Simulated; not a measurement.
# A computed series for ZnSe: response to strain

The parent structure is ZnSe in the zinc blende structure (space group F-43m, No. 216; a = 5.633 Å). Axes: x, y, z lie along the cube axes.

Strains are applied to the cell and any free atomic positions relax.

Calculations: plane-wave PAW DFT at the PBEsol level (unnamed code 420 eV), no spin-orbit coupling.

Notes on the quantities. energy relative to the base: free energy F.

```json
[
 {"uniaxial strain ε_zz (%)": "0", "energy relative to the base (meV/atom)": "0.0"},
 {"uniaxial strain ε_zz (%)": "0.5", "energy relative to the base (meV/atom)": "0.2"},
 {"uniaxial strain ε_zz (%)": "1", "energy relative to the base (meV/atom)": "0.6"},
 {"uniaxial strain ε_zz (%)": "1.5", "energy relative to the base (meV/atom)": "1.4"},
 {"uniaxial strain ε_zz (%)": "2", "energy relative to the base (meV/atom)": "?"},
 {"uniaxial strain ε_zz (%)": "2.5", "energy relative to the base (meV/atom)": "3.8"},
 {"uniaxial strain ε_zz (%)": "3", "energy relative to the base (meV/atom)": "5.4"}
]
```

### Question
Fit ΔE = Aε² + Bε³ (ε in %) to the rows shown and predict the withheld row.

### Answer
Least squares on the printed values gives A = 0.641 and B = -0.014 meV/atom (largest residual 0.0 meV/atom); this predicts 2.5 meV/atom, and the run gives 2.4 meV/atom, in agreement.

No phonon test of stability was made.
